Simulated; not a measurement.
Starting structure for SiH3 on the 1x1 (110) surface of bcc Mo, one in a 2x2 cell, started at the site 'hollow Mo-Mo-Mo'.

```xyz
20
Lattice="5.4747 0.0000 0.0000 -1.8249 5.1616 0.0000 0.0000 0.0000 26.0000" Properties=species:S:1:pos:R:3 pbc="T T T"
Mo     0.9124     1.2904     9.7315
Mo     0.0000     3.8712     9.7315
Mo     3.6498     1.2904     9.7315
Mo     2.7373     3.8712     9.7315
Mo     0.0000     0.0000    11.8730
Mo    -0.9124     2.5808    11.8730
Mo     2.7373     0.0000    11.8730
Mo     1.8249     2.5808    11.8730
Mo     0.9124     1.2904    14.1270
Mo     0.0000     3.8712    14.1270
Mo     3.6498     1.2904    14.1270
Mo     2.7373     3.8712    14.1270
Mo     0.0000     0.0000    16.2685
Mo    -0.9124     2.5808    16.2685
Mo     2.7373     0.0000    16.2685
Mo     1.8249     2.5808    16.2685
Si     0.4562     1.6130    18.3885
H      1.8562     1.6130    18.8885
H     -0.2438     2.8254    18.8885
H     -0.2438     0.4006    18.8885
```

All values below come from PBE (plane waves to 420 eV, PAW).

Slab: 20 atoms, 6.5 Å thick at the start under the adsorbate (thin: gaps and levels are the slab's own); k 6x6x1, smearing 0.1 eV, dipole-corrected; 8 atoms held, the rest relaxed; no symmetry held; no spin, no spin-orbit, no U, no dispersion correction. Held atoms (counted from 1): 1, 2, 3, 4, 5, 6, 7, 8.

Task: Which atoms move most when this structure relaxes, how far, and what energy is gained?

Result: the energy falls by 1.28 eV. At the end it is bonded to 3 Mo. In PBE it is, or lies within 0.03 eV of, the lowest of the starts that converged. Moves over a fifth of the largest (Å, atoms counted from 1):

```json
[
 {"atom": "H19", "Δx": "0.81", "Δy": "-1.29", "Δz": "0.82"},
 {"atom": "H20", "Δx": "0.63", "Δy": "-0.57", "Δz": "-0.77"},
 {"atom": "H18", "Δx": "0.26", "Δy": "0.66", "Δz": "-0.77"}
]
```

Path of the relaxation:

| step | E − E_final (eV) | largest force component (eV/Å) |
|---|---|---|
| 1 | 1.276 | 0.698 |
| 3 | 0.943 | 0.377 |
| 5 | 0.694 | 0.421 |
| 7 | 0.469 | 0.402 |
| 10 | 0.117 | 0.181 |
| 12 | 0.029 | 0.085 |
| 14 | 0.005 | 0.091 |
| 16 | 0.000 | 0.021 |
